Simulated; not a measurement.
# The (011) surface of orthorhombic GeSe in its 1x1 cell (cut with top plane 2 Se, bottom plane 2 Se), outermost plane spacing 0.33 Å in the ideal cut (one of several cuts of this face) (in the relaxation 8 Ge–Se bonds formed)

The numbers are results of PBE with D3(BJ) dispersion (plane waves to 420 eV, PAW), not measurements.

Slab: 40 atoms, Ge20Se20, 13.1 Å thick at the start; k 5x3x1, smearing 0.025 eV, dipole-corrected; all atoms relaxed; start symmetry kept, larger cells not searched; no spin, no spin-orbit, no U.

```
Item                                                                                        Value
-------------------------------------------------------------------  ----------------------------
surface energy (mean of both faces)                                                     31 meV/Å²
surface energy before relaxation                                                        0.73 J/m²
ionisation potential (bulk valence edge below the top vacuum level)                       4.74 eV
electron affinity (the ionisation potential less the bulk band gap)                       4.02 eV
energy released by relaxation                                                             1.91 eV
cost                                                                 very roughly 80 core-minutes
```
